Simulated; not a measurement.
MD summary: AlN near 300 K

System: AlN (zinc blende; a metastable form), cell Al32N32, with the crystal as the starting point [in the run: it stayed crystalline; mean temperature 298 K (target 300 K); density 3.25 g/cm³].

Level of theory: r2SCAN (plane waves, PAW).

```
Quantity                                                           Result
-----------------  ------------------------------------------------------
number of atoms                                                        64
time step                                   1.0 fs; target pressure 0 GPa
sampled time       1.4 ps (NVE); in preparation the cell's shape was held
plane-wave cutoff                                                  500 eV
k-points                                                           Γ only
Fermi-Dirac width                                                0.026 eV
spin                                not polarised; no spin-orbit coupling
```

mean temperature: 298 K
mean pressure: 0.02 ± 0.01 GPa
volume per atom: 10.5 Å³
density: 3.25 g/cm³
first peak of g(Al-Al): 3.10 Å, height 15.8
first peak of g(Al-N): 1.90 Å, height 15.1
first minimum of g(Al-N): near 2.6 Å (within a stretch where g is nil)
first peak of g(N-N): 3.10 Å, height 15.1
coordination of Al (bonds up to Al-N 2.62 Å): 4.00 (4-fold 100 %)
coordination of N (bonds up to Al-N 2.62 Å): 4.00 (4-fold 100 %)
Al-N-Al angle: mean 109°, spread 3°, most frequent near 110°
N-Al-N angle: mean 109°, spread 3°, most frequent near 110°
mean vibrational (phonon) frequency: 17.3 THz
list of vibrational (phonon) peaks (above a quarter of the tallest; of peaks within two resolution widths the taller alone): 7.5, 11.0, 19.8 THz (resolution 1.5 THz)
Kohn-Sham gap at the supercell's Γ point, along the run: mean 3.69 eV, spread 0.05, from 3.54 to 3.80 eV

Preparation at the same level, by Langevin dynamics: warm 0.04 ps from 600 K to 300 K; settle 0.30 ps at 300 K, volume free; hold 0.06 ps at 300 K. A crystal that survives a few picoseconds in a small periodic cell needn't be the stable phase at this temperature. Nuclei are classical, so zero-point motion is missing. On the run's last frame a denser k-mesh moved the forces by 0.009 eV/Å rms, the static pressure by 0.12 GPa and the free energy by -13 meV/atom, which is about how far such values are converged. Warnings of the run: stress scf threshold loose, symmetry auto disabled.

Averages come from a short run of a small periodic cell.
